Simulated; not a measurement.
# HfC: response to strain

Start from HfC in the rock salt structure (space group Fm-3m, No. 225; relaxed with 0.1 eV smearing).

```yaml
crystal:
  lattice:
    - [0.00000, 2.32565, 2.32565]
    - [2.32565, 0.00000, 2.32565]
    - [2.32565, 2.32565, 0.00000]
  atoms:
    - { symbol: Hf, position: [0.00000, 0.00000, 0.00000] }
    - { symbol: C, position: [0.50000, 0.50000, 0.50000] }
```

Cartesian axes are those of the cell as printed.

Strains are applied to the cell and any free atomic positions relax; under biaxial strain the out-of-plane vector relaxes too.

Computed with PBE/PAW, no spin-orbit coupling.

Notes on the quantities. pressure: mean of the normal stresses, compression positive; energy relative to the base: free energy F.

```json
[
 {"change": "base", "pressure": "0.0 GPa", "energy relative to the base": "0 meV/atom", "out-of-plane strain": "–"},
 {"change": "biaxial strain −2.08 %, plane normal [111], relaxed out of plane", "pressure": "7.8 GPa", "energy relative to the base": "+18 meV/atom", "out-of-plane strain": "+1.09 %"},
 {"change": "biaxial strain −1.67 %, plane normal [111], relaxed out of plane", "pressure": "6.2 GPa", "energy relative to the base": "+12 meV/atom", "out-of-plane strain": "+0.87 %"},
 {"change": "biaxial strain −1.25 %, plane normal [111], relaxed out of plane", "pressure": "4.5 GPa", "energy relative to the base": "+6.6 meV/atom", "out-of-plane strain": "+0.65 %"},
 {"change": "biaxial strain −0.83 %, plane normal [111], relaxed out of plane", "pressure": "3.0 GPa", "energy relative to the base": "+2.9 meV/atom", "out-of-plane strain": "+0.43 %"},
 {"change": "biaxial strain −0.42 %, plane normal [111], relaxed out of plane", "pressure": "1.5 GPa", "energy relative to the base": "+0.7 meV/atom", "out-of-plane strain": "+0.22 %"},
 {"change": "biaxial strain +1.25 %, plane normal [111], relaxed out of plane", "pressure": "-4.1 GPa", "energy relative to the base": "+6.2 meV/atom", "out-of-plane strain": "-0.64 %"},
 {"change": "biaxial strain +1.67 %, plane normal [111], relaxed out of plane", "pressure": "-5.4 GPa", "energy relative to the base": "+11 meV/atom", "out-of-plane strain": "-0.86 %"},
 {"change": "biaxial strain +2.08 %, plane normal [111], relaxed out of plane", "pressure": "-6.7 GPa", "energy relative to the base": "+17 meV/atom", "out-of-plane strain": "-1.07 %"},
 {"change": "biaxial strain +2.50 %, plane normal [111], relaxed out of plane", "pressure": "-7.9 GPa", "energy relative to the base": "+24 meV/atom", "out-of-plane strain": "-1.29 %"}
]
```

Whether these cells are dynamically stable was not tested. The final runs are not spin-polarised.
